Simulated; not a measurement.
Start from SiC (space group Pnma, No. 62; a = 5.875 Å, b = 3.141 Å, c = 5.197 Å).

Calculations: PBE/PAW, scalar-relativistic without spin-orbit coupling.

One change was made to it. Results:

```json
[
 {"quantity": "hole mass (principal values)", "base": "0.66, 1.5, 2.6 mₑ", "after": "0.65, 1.6, 2.6 mₑ"},
 {"quantity": "valence-band top at Γ (three highest levels, from the VBM)", "base": "0.00, -0.15, -0.50 eV", "after": "0.00, -0.15, -0.49 eV"},
 {"quantity": "band gap", "base": "2.54 eV", "after": "2.56 eV"},
 {"quantity": "gap character", "base": "indirect, Γ → U", "after": "indirect, Γ → U"}
]
```

**Question.** Which change produced these results?
(A) P = −2 GPa
(B) P = 7.5 GPa
(C) P = 0.7 GPa
(D) P = 3 GPa
(E) P = 10 GPa

**Answer.** C, P = 0.7 GPa. For comparison, the band gap in the other runs: P = 3 GPa gives 2.62 eV; P = −2 GPa gives 2.50 eV; P = 7.5 GPa gives 2.80 eV; P = 10 GPa gives 2.84 eV.

Masses are band curvatures over ±0.01 Å⁻¹ around the edge. One number stands for values within 4 % of each other. Relaxations can't break the symmetry they start with, and stability was not tested. SiC in this structure type is a model phase that may not exist. This is not the ambient-pressure structure of SiC.
